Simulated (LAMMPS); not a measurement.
Surface tension of the liquid across the composition of Al (fcc) with a share x of Al sites Co; each row has its own temperature.

Method: classical MD, pair style eam/alloy, file CoAl.eam.alloy, run in LAMMPS.

```tsv
x	surface tension	T (K)
0.1	0.81 ± 0.01 N/m	1220
0.25	0.84 ± 0.01 N/m	1370
0.5	0.90 ± 0.02 N/m	1620
0.75	0.80 ± 0.02 N/m	1870
0.9	0.63 ± 0.03 N/m	2020
```

At x = 0.5 the film is a supercooled liquid, as real CoAl is still solid at 1620 K. Uncertainties are statistical and leave out the potential's own error. That error is large here: the potential was made for the solid compound CoAl (B2), not for liquids or Co-rich alloys. The low values at the Co-rich end are a failure of the potential, since real liquid Co has a much higher surface tension than liquid Al.
